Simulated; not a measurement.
Take CaC2 (space group C2/m, No. 12; a cell from a computed database, its experimental status unchecked) as the base.

```
CELL_PARAMETERS angstrom
      3.53412    -1.88850     0.00000
      3.53412     1.88850     0.00000
     -2.13348     0.00000     7.03076
ATOMIC_POSITIONS crystal
  Ca 0.79929 0.79929 0.75340
  Ca 0.20071 0.20071 0.24660
  C  0.08023 0.08023 0.56545
  C  0.91977 0.91977 0.43455
  C  0.45085 0.45085 0.05896
  C  0.54915 0.54915 0.94104
```

Cartesian axes are those of the cell as printed.

One thing is altered: tensor shear ε_xz = +1.81 % (engineering shear γ = 0.0362), atoms relaxed at fixed cell.

Levels (PAW): PBEsol (420 eV, no SOC); r2SCAN (500 eV, no SOC); HSE06 (420 eV, scalar-relativistic without spin-orbit coupling).

At the geometry relaxed with PBEsol, these levels gave the following band gaps, in shuffled order: (a) 3.42 eV, (b) 2.07 eV, (c) 2.53 eV.

Task: Match each gap to its level.

Result: (a) HSE06; (b) PBEsol; (c) r2SCAN.

Single points use the geometry relaxed with PBEsol. HSE06 gaps are upper bounds (no full band path). The cells carry an imposed strain or load. No phonon test of stability was made.
